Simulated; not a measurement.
The reference is BeTe in the zinc blende structure (space group F-43m, No. 216; a = 5.664 Å). Axes: x, y, z lie along the cube axes.

The values are results of plane-wave PAW DFT at the PBE level (unnamed code 420 eV), without spin-orbit coupling, not measurements.

Strains are applied to the cell and any free atomic positions relax; under biaxial strain the out-of-plane vector relaxes too.

One change was made to it. Results:

The valence-band top at Γ (three highest levels, from the VBM) becomes 0.00, 0.00, -0.26 eV (base: 0.00, 0.00, 0.00 eV); the smallest direct gap decreases by 0.13 eV (3.64 eV → 3.51 eV).

Task: Name the change that was made.
(A) biaxial strain +3.00 %, plane normal [001], relaxed out of plane
(B) biaxial strain +2.00 %, plane normal [001], relaxed out of plane
(C) biaxial strain −2.50 %, plane normal [001], relaxed out of plane
(D) biaxial strain −1.00 %, plane normal [001], relaxed out of plane
(E) biaxial strain +2.50 %, plane normal [001], relaxed out of plane

Result: C, biaxial strain −2.50 %, plane normal [001], relaxed out of plane. For comparison, the valence-band top at Γ in the other runs: biaxial strain +2.00 %, plane normal [001], relaxed out of plane gives 0.00, -0.17, -0.17 eV; biaxial strain −1.00 %, plane normal [001], relaxed out of plane gives 0.00, 0.00, -0.10 eV; biaxial strain +3.00 %, plane normal [001], relaxed out of plane gives 0.00, -0.25, -0.25 eV; biaxial strain +2.50 %, plane normal [001], relaxed out of plane gives 0.00, -0.21, -0.21 eV.

Spin-orbit coupling, missing from the scalar runs, can matter with Te. No phonon test of stability was made.
